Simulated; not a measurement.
A periodic model of liquid or glassy (it is in mid-quench) Sn₁₂Sb₁₂Te₃₆: The frame is taken from the quench, at a set temperature of 942 K (mean kinetic temperature of the ramp that ends there 1025 K), run with the CHGNet potential and a short-range wall. The volume is set by the preparation, not predicted. It is a model cell: composition and starting density were chosen by hand, and all elements were melted together. Levels lie close to the Fermi energy in this frame, and no moments were tried. The stretch lasted under a few ps.

```
CELL_PARAMETERS angstrom
     12.51894     0.00000     0.00000
      0.00000    12.51894     0.00000
      0.00000     0.00000    12.51894
ATOMIC_POSITIONS crystal
  Sn 0.57967 0.31869 0.90100
  Sn 0.83610 0.65094 0.65448
  Sn 0.63166 0.36984 0.43350
  Sn 0.19447 0.31320 0.64863
  Sn 0.67751 0.06584 0.45364
  Sn 0.42748 0.80798 0.46586
  Sn 0.51411 0.59899 0.68784
  Sn 0.43204 0.43424 0.05820
  Sn 0.91756 0.21868 0.70599
  Sn 0.17651 0.15041 0.06915
  Sn 0.02552 0.65189 0.91158
  Sn 0.35746 0.95809 0.81400
  Sb 0.84503 0.17868 0.93508
  Sb 0.95833 0.45462 0.57376
  Sb 0.58359 0.79342 0.00989
  Sb 0.28627 0.63425 0.21350
  Sb 0.17400 0.82917 0.25932
  Sb 0.01367 0.07533 0.36886
  Sb 0.54735 0.06694 0.70158
  Sb 0.23835 0.56755 0.47319
  Sb 0.87203 0.88321 0.53784
  Sb 0.93830 0.64157 0.30952
  Sb 0.34420 0.14237 0.54565
  Sb 0.77687 0.68567 0.92886
  Te 0.64187 0.78372 0.76727
  Te 0.00373 0.76680 0.10478
  Te 0.94763 0.83008 0.77013
  Te 0.97569 0.29226 0.12516
  Te 0.81288 0.08108 0.28236
  Te 0.23652 0.54995 0.97972
  Te 0.69803 0.06016 0.07405
  Te 0.90626 0.26689 0.47043
  Te 0.48730 0.56195 0.31313
  Te 0.79509 0.01839 0.77535
  Te 0.07447 0.74018 0.52027
  Te 0.83886 0.48586 0.14694
  Te 0.74548 0.75099 0.17436
  Te 0.47912 0.82222 0.20479
  Te 0.08655 0.30681 0.89495
  Te 0.30653 0.96833 0.41736
  Te 0.65225 0.36812 0.11398
  Te 0.15578 0.58914 0.69557
  Te 0.10829 0.01682 0.88300
  Te 0.55135 0.57243 0.92116
  Te 0.68977 0.23878 0.63538
  Te 0.24568 0.29223 0.39685
  Te 0.66387 0.83153 0.48267
  Te 0.07902 0.44915 0.33206
  Te 0.24846 0.77686 0.99340
  Te 0.29549 0.97282 0.14923
  Te 0.48772 0.06521 0.96662
  Te 0.34747 0.25932 0.21756
  Te 0.74311 0.56438 0.47346
  Te 0.37056 0.32275 0.81537
  Te 0.52857 0.14279 0.30950
  Te 0.94529 0.95431 0.01052
  Te 0.11847 0.05939 0.61166
  Te 0.44499 0.39825 0.59108
  Te 0.81370 0.45816 0.79675
  Te 0.31420 0.76740 0.67390
```

Level of theory: PBE-D3(BJ), scalar-relativistic without spin-orbit coupling, PAW (unnamed code default set, large-core Te) (plane waves to 420 eV). Sampling: one k-point at (1/4, 1/4, 1/4); Fermi-Dirac width 0.1 eV; no spin polarisation. One k-point is coarse where levels lie close to the Fermi energy, as here: forces can move by some tenths of an eV/Å on a denser mesh.

Task: What static pressure (without the ions' kinetic part) does the frame have on this sampling and cutoff?

Result: 1.48 GPa

Task: Predict the force on each atom.

Result: 
| atom | Fx | Fy | Fz |
|---|---|---|---|
| Sn1 | 1.12 | -0.73 | -0.56 |
| Sn2 | 0.05 | 0.45 | 0.89 |
| Sn3 | -0.66 | -0.36 | -0.53 |
| Sn4 | -0.69 | 0.03 | 0.60 |
| Sn5 | -0.28 | -0.50 | 1.44 |
| Sn6 | 1.04 | -2.08 | 0.36 |
| Sn7 | -0.09 | 0.44 | -0.12 |
| Sn8 | -0.59 | -0.18 | 0.91 |
| Sn9 | 0.86 | -0.10 | -0.17 |
| Sn10 | -0.67 | 0.82 | -0.07 |
| Sn11 | 0.29 | -0.80 | -0.75 |
| Sn12 | -0.63 | -0.38 | -0.36 |
| Sb13 | -0.20 | 0.27 | 0.79 |
| Sb14 | 0.67 | 0.59 | 0.53 |
| Sb15 | -0.58 | 0.89 | 0.35 |
| Sb16 | 0.29 | -0.36 | 0.13 |
| Sb17 | -1.32 | -0.26 | 1.42 |
| Sb18 | 1.05 | -0.10 | 0.53 |
| Sb19 | -0.01 | -0.22 | 0.00 |
| Sb20 | 0.24 | -0.05 | -0.54 |
| Sb21 | 0.88 | 0.89 | -0.01 |
| Sb22 | -0.14 | -0.07 | 0.43 |
| Sb23 | 0.90 | 0.51 | 0.94 |
| Sb24 | 0.55 | -0.70 | -0.08 |
| Te25 | 0.62 | 0.55 | -0.79 |
| Te26 | 0.07 | -1.03 | 1.66 |
| Te27 | 0.26 | -0.05 | -0.08 |
| Te28 | 0.11 | 0.01 | 0.08 |
| Te29 | 0.43 | -0.04 | -1.10 |
| Te30 | -0.56 | -0.47 | -0.47 |
| Te31 | -0.28 | -0.18 | -0.18 |
| Te32 | -0.28 | -0.99 | -0.92 |
| Te33 | -0.04 | -0.28 | 0.14 |
| Te34 | -0.79 | -0.33 | -0.51 |
| Te35 | -0.33 | -0.05 | -0.98 |
| Te36 | 0.46 | 0.53 | -0.23 |
| Te37 | -0.18 | -0.08 | 0.07 |
| Te38 | -0.23 | -0.25 | 0.52 |
| Te39 | 0.41 | 0.25 | -0.13 |
| Te40 | -1.40 | 1.26 | -0.87 |
| Te41 | 0.09 | -0.49 | 0.80 |
| Te42 | -0.10 | -0.94 | 0.50 |
| Te43 | 1.17 | 0.08 | -1.01 |
| Te44 | 0.04 | 0.05 | -0.33 |
| Te45 | -0.55 | 0.18 | 0.10 |
| Te46 | -0.73 | 0.03 | 1.22 |
| Te47 | -0.51 | -0.19 | -0.24 |
| Te48 | -0.24 | 1.04 | 0.04 |
| Te49 | 0.49 | 0.42 | -0.62 |
| Te50 | 1.02 | 0.24 | -0.69 |
| Te51 | 0.30 | 0.55 | 0.28 |
| Te52 | 0.26 | 0.05 | -1.99 |
| Te53 | -0.17 | 0.14 | -0.96 |
| Te54 | -0.80 | 0.15 | -0.12 |
| Te55 | -0.18 | 0.05 | 0.36 |
| Te56 | -1.04 | 1.55 | 0.68 |
| Te57 | -0.14 | 0.37 | 0.16 |
| Te58 | -0.10 | -0.33 | -0.46 |
| Te59 | 0.24 | 0.22 | -0.31 |
| Te60 | 0.58 | -0.02 | 0.27 |
(forces in eV/Å)
